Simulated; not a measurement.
Surface: beta-cristobalite SiO2(100) with geminal silanols, 2x2 cell, lowest Si atoms H-capped and held; cell 10.3 x 10.3 Å; in-plane lattice constant set by hand; about 5 Å thick over the host's atoms, 20 atoms held. All values below come from PBE-D3(BJ) (plane waves to 420 eV, PAW). Sampling: 1x1x1 k points. The slab states were run without spin polarisation. Results hold for this slab, coverage and mesh. All energies are electronic energies at 0 K, without vibrations. Each state was relaxed from one prepared geometry.

One GeH4 a cell is brought to beta-cristobalite SiO2(100) with geminal silanols. Relaxed result near the molecule:

| atom | x (Å) | y (Å) | z (Å) |
|---|---|---|---|
| O(40) | 1.507 | 5.173 | 6.574 |
| H(41) | 1.461 | 4.425 | 7.190 |
| O(44) | 4.088 | 0.688 | 6.801 |
| H(45) | 3.149 | 0.448 | 6.607 |
| O(48) | 6.645 | 5.180 | 6.615 |
| H(49) | 6.495 | 4.496 | 7.291 |
| H(51) | 3.147 | 5.676 | 6.592 |
| Ge(a0) | 4.049 | 3.092 | 8.918 |
| H(a1) | 2.835 | 3.091 | 7.980 |
| H(a2) | 5.340 | 3.114 | 8.080 |
| H(a3) | 4.038 | 1.822 | 9.775 |
| H(a4) | 4.008 | 4.336 | 9.818 |

### Question
What is the adsorption energy against the free GeH4 and the slab before, and how much of it is dispersion?

### Answer
-0.28 eV (negative: bound); the D3 term gives -0.22 eV of it. Its closest contacts to the rest of the cell: H(a2)...H(49) 1.97 Å, H(a1)...H(41) 2.07 Å, H(a1)...O(40) 2.84 Å.

The cristobalite slab is an idealised model of a hydroxylated silica surface, not a relaxed bulk phase.
